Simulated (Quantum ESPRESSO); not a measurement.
Troubleshooting Quantum ESPRESSO: a failed run on AlFe (Pm-3m, 2 atoms in the cell). The aim is a zone-centre phonon calculation with DFT, PBE, plane waves, PseudoDojo standard norm-conserving (PBE) pseudopotentials.

The self-consistent step had converged with these keywords: prefix = pwscf; ecutwfc = 90 Ry; occupations = smearing; smearing = marzari-vanderbilt; degauss = 0.0073499 Ry; nspin = 2; potentials = {Al: Al.upf, Fe: Fe.upf}; K_POINTS = automatic 9 9 9 0 0 0; conv_thr = 1e-10 Ry; mixing_beta = 0.3. The next shown step is ph.x.

The input file:

```fortran
phonons at the zone centre
&inputph
    prefix = 'pwscf'
    outdir = './tmp'
    tr2_ph = 1.0d-14
    fildyn = 'dyn.G'
    niter_ph = 3
/
0.0 0.0 0.0
```

The program printed (abridged):

```
     Representation #   1 modes #   1   2   3

     Self-consistent Calculation

      iter #   1   av.it.:  12.5
      thresh= 1.000E-02 alpha_mix =  0.700 |ddv_scf|^2 =  7.199E-06

      iter #   2   av.it.:  17.6
      thresh= 2.683E-04 alpha_mix =  0.700 |ddv_scf|^2 =  7.606E-07

      iter #   3   av.it.:  17.2
      thresh= 8.721E-05 alpha_mix =  0.700 |ddv_scf|^2 =  4.828E-10
     End of self-consistent calculation

     No convergence has been achieved
   JOB DONE.
STOP 1
```

### Question
Diagnose the run.

### Answer
The fault is an iteration limit that is too low. The loop is cut before its threshold is met, so whatever is printed at the end is not self-consistent. To fix it, raise the limit, or leave it to the default. The run ended unconverged in one of its stages.

On the sound input: the starting cell comes from a database of computed structures (which also holds hypothetical and non-ambient phases and stackings), without a prior relaxation at this level. Its lattice was rescaled by a random factor within 2.5 % of one. The moments shrank to a small part of their start, a low-spin state that need not be the lowest. With a pressure of about -5 GPa the cell is away from its equilibrium volume at this level.
